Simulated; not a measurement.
Start from NaF in the rock salt structure (space group Fm-3m, No. 225).

```xyz
2
Lattice="0.0000 2.3508 2.3508 2.3508 0.0000 2.3508 2.3508 2.3508 0.0000" Properties=species:S:1:pos:R:3 pbc="T T T"
F      0.0000     0.0000     0.0000
Na     2.3508     2.3508     2.3508
```

Cartesian axes are those of the cell as printed.

Method: PBE, spin-orbit coupling left out.

Free-standing slabs (2 atom(s) a layer) normal to the z axis with 15 Å of vacuum; in-plane cell held at bulk.

One change was made to it. Results:

The gap character amounts to direct at Γ; the excess energy per area of both faces (slab less bulk energy over the cell's area: twice a surface energy) is 0.54 J/m²; the band gap decreases by 0.593 eV (6.09 eV → 5.49 eV); the valence-band top at Γ (three highest levels, from the VBM) changes from 0.00, 0.00, 0.00 eV to 0.00, 0.00, -0.19 eV; the shortest interatomic distance shrinks by 1.4 pm, from 235.1 pm to 233.7 pm.

Which of these changes matches the shifts?
A) 6 layers
B) 2 layers
C) 4 layers

B, 2 layers. For comparison, the band gap in the other runs: 4 layers gives 5.62 eV; 6 layers gives 5.67 eV.

The excess energy carries the mismatch between the slab's and the bulk's meshes. Whether these cells are dynamically stable was not tested. k-point labels follow each cell's own Brillouin zone.
